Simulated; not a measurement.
**CdTe: Te vacancy**

Base system: a 16-atom supercell of CdTe in the zinc blende structure (space group F-43m, No. 216; a = 6.558 Å) at its relaxed geometry.

Modification: a neutral Te vacancy, atoms relaxed at fixed cell, starting from a slightly rattled geometry.

All numbers come from r2SCAN, PAW, 500 eV (spin-orbit coupling left out), earlier PAW set. Γ-centred 3×3×3 mesh, Fermi–Dirac width 0.01 eV.

The pressure goes from zero to -0.6 GPa and the mean distance from the defect site to its nearest host atoms decreases by 0.04 Å to 2.80 Å. This small change of the mean hides a strong distortion: two of the four Cd neighbours move well inwards and towards each other, and the other two move well outwards.

Final structure:

```
Cd8Te7
1.0
    0.00000     6.55807     6.55807
    6.55807     0.00000     6.55807
    6.55807     6.55807     0.00000
Te Cd
7 8
Cartesian
  8.07933   8.29294   4.78666
  8.02265   5.31392   8.02144
 11.50800   8.10424   8.28063
  4.78847   8.29493   8.07764
  8.22176  11.52006   8.21797
  8.28278   8.10477  11.50469
 11.43014  11.44916  11.42863
 -0.06107  -0.04623  -0.06394
  3.02199   3.50072   0.03912
  3.34354   0.12331   3.34048
  6.87566   2.84636   2.93962
  0.04120   3.50043   3.02182
  4.21664   6.64142   4.21375
  2.94250   2.84474   6.87271
  6.14949   6.36751   6.14869
```

The cell is small, so the values are those of an ordered compound at a high defect concentration; dilute-limit values will differ. Seeded moments were not kept for Te vacancy. The defect cell is spin-polarised and ends with 0.0 μB.
